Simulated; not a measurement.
The starting structures come from a database of crystals and need not be the phases stable at ambient conditions.

 Where the default PAW files enter, the runs use the earlier of the program's two default sets.

```
WO3
1.0
    5.20732     0.00000     0.00000
    0.00000     5.30584     0.00000
    0.00000    -0.20165     7.69055
W O
4 12
Direct
  0.73167   0.74584   0.71676
  0.26833   0.25416   0.28324
  0.23167   0.25416   0.78324
  0.76833   0.74584   0.21676
  0.96536   0.45929   0.21601
  0.03464   0.54071   0.78399
  0.46536   0.54071   0.28399
  0.53464   0.45929   0.71601
  0.31710   0.25168   0.00606
  0.68290   0.74832   0.99394
  0.81710   0.74832   0.49394
  0.18290   0.25168   0.50606
  0.96272   0.03325   0.78377
  0.03728   0.96675   0.21623
  0.46272   0.96675   0.71623
  0.53728   0.03325   0.28377
```

Space group of this cell: P2_1/c. The cell is taken as given; by PBEsol its mean pressure is -1.8 GPa.

The numbers are results of PBEsol (plane waves, PAW), not measurements.

The current runs along the normal of the first two printed vectors; no spin-orbit coupling. Scaled by the factor s: both lengths across the current (ions clamped). Meshes 6×6×4 and 6×6 across the current in all rows.

```tsv
s	mean pressure (GPa)	band gap (eV)
0.98	9.2	2.00
1.00	-1.8	1.83
1.02	-10.4	?
```

Question: Take the slope of the band gap against ln s from the two given rows, extrapolate to s = 1.02, and say what the run there gives.

Answer: Slope = (2.00 − 1.83) / ln 0.98 = -8.41 eV. The line gives 1.83 + (-8.41) × ln 1.02 = 1.66 eV. The run gives 1.68 eV, which agrees with the line within the rounding of the printed gaps.
